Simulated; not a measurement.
Start of a relaxation of NbC (rock salt start, 40-atom cell) (atoms held on their rock salt sites by symmetry, stable or not):

```xyz
40
Lattice="-4.5081 2.2540 -6.7621 4.5081 6.7621 2.2540 4.5081 -6.7621 -2.2540" Properties=species:S:1:pos:R:3 pbc="T T T"
Nb     0.0000    -2.2540    -6.7621
Nb     2.2540     0.0000    -6.7621
Nb     2.2540    -2.2540    -4.5081
Nb     4.5081     0.0000    -4.5081
Nb     4.5081    -2.2540    -2.2540
Nb     6.7621     0.0000    -2.2540
Nb    -2.2540     0.0000    -6.7621
Nb     0.0000     0.0000    -4.5081
Nb     2.2540     2.2541    -4.5081
Nb     2.2540     0.0000    -2.2540
Nb     4.5081     2.2540    -2.2540
Nb     0.0000     2.2540    -6.7621
Nb     6.7621     2.2540     0.0000
Nb    -2.2541     2.2540    -4.5081
Nb     0.0000     4.5081    -4.5081
Nb     0.0000     2.2540    -2.2540
Nb     2.2540     4.5081    -2.2540
Nb     0.0000     0.0000     0.0000
Nb     2.2540     2.2540     0.0000
Nb     4.5081     4.5081     0.0000
C      2.2540     0.0000    -4.5081
C      4.5081     2.2540    -4.5081
C      4.5081     0.0000    -2.2540
C      2.2540    -4.5081    -4.5081
C      2.2540     2.2540    -6.7621
C      4.5081    -4.5081    -2.2541
C      0.0000     2.2540    -4.5081
C      2.2540     2.2540    -2.2540
C      4.5081     4.5081    -2.2540
C      4.5081     2.2540     0.0000
C      2.2540    -2.2540    -2.2540
C      2.2540     4.5081    -4.5081
C      0.0000     0.0000    -6.7621
C      4.5081    -2.2540    -4.5081
C      2.2540     6.7621    -2.2540
C      2.2540     4.5081     0.0000
C      0.0000     0.0000    -2.2540
C      2.2540    -2.2540    -6.7621
C      0.0000     6.7621    -4.5081
C     -2.2541     2.2540    -6.7621
```

Computed with PBE (plane waves to 420 eV, PAW). No spin–orbit coupling; the runs are not spin-polarised. Its k-point mesh 5×5×5, Fermi–Dirac width 0.05 eV.

Held fixed: nothing of the cell; free forces relaxed under 0.03 eV/Å.

### Question
What does it relax into, and how much energy is released?

### Answer
The energy falls by 0.099 eV per 40-atom cell as the lattice shrinks, and the crystal stays rock salt (Fm-3m within a loose tolerance). The slight tetragonal distortion, with Nb–C distances of 2.2444 Å along x and 2.2420 Å along y and z, is an artefact of the non-cubic supercell and its k-point mesh.

```xyz
40
Lattice="-4.4887 2.2420 -6.7261 4.4887 6.7261 2.2420 4.4887 -6.7261 -2.2420" Properties=species:S:1:pos:R:3 pbc="T T T"
Nb     0.0000    -2.2420    -6.7261
Nb     2.2444     0.0000    -6.7261
Nb     2.2444    -2.2420    -4.4840
Nb     4.4887     0.0000    -4.4840
Nb     4.4887    -2.2420    -2.2420
Nb     6.7331     0.0000    -2.2420
Nb    -2.2444     0.0000    -6.7261
Nb     0.0000     0.0000    -4.4840
Nb     2.2444     2.2420    -4.4840
Nb     2.2444     0.0000    -2.2420
Nb     4.4887     2.2420    -2.2420
Nb     0.0000     2.2420    -6.7261
Nb     6.7331     2.2420     0.0000
Nb    -2.2444     2.2420    -4.4840
Nb     0.0000     4.4840    -4.4840
Nb     0.0000     2.2420    -2.2420
Nb     2.2444     4.4840    -2.2420
Nb     0.0000     0.0000     0.0000
Nb     2.2444     2.2420     0.0000
Nb     4.4887     4.4840     0.0000
C      2.2444     0.0000    -4.4840
C      4.4887     2.2420    -4.4840
C      4.4887     0.0000    -2.2420
C      2.2444    -4.4840    -4.4840
C      2.2444     2.2420    -6.7261
C      4.4887    -4.4840    -2.2420
C      0.0000     2.2420    -4.4840
C      2.2444     2.2420    -2.2420
C      4.4887     4.4840    -2.2420
C      4.4887     2.2420     0.0000
C      2.2444    -2.2420    -2.2420
C      2.2444     4.4840    -4.4840
C      0.0000     0.0000    -6.7261
C      4.4887    -2.2420    -4.4840
C      2.2444     6.7261    -2.2420
C      2.2444     4.4840     0.0000
C      0.0000     0.0000    -2.2420
C      2.2444    -2.2420    -6.7261
C      0.0000     6.7261    -4.4840
C     -2.2444     2.2420    -6.7261
```
